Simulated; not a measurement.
Registries of BP-ML on BP-ML (BP-ML is planar boron phosphide; BP-ML a predicted or substrate-bound sheet, here free); energies are over the lowest registry tried, which need not be among these:

A. parallel, no shift; facing B atop B and P atop P
B. parallel, shifted by (1/3,2/3); facing B atop P
C. antiparallel, no shift; facing B atop P and P atop B

Values marked by level come from PBE+D3(BJ) (plane waves to 420 eV, PAW); PBE (plane waves to 420 eV, PAW); r2SCAN (plane waves to 500 eV, PAW). Geometries and values that name no level are of the first. Spin–orbit coupling is left out; PBE gaps are too small against experiment. A dipole correction is on.

### Question
Order them by energy over the lowest registry, lowest first.

### Answer
B (0.7 meV/Å²), C (6.0 meV/Å²), A (7.5 meV/Å²)
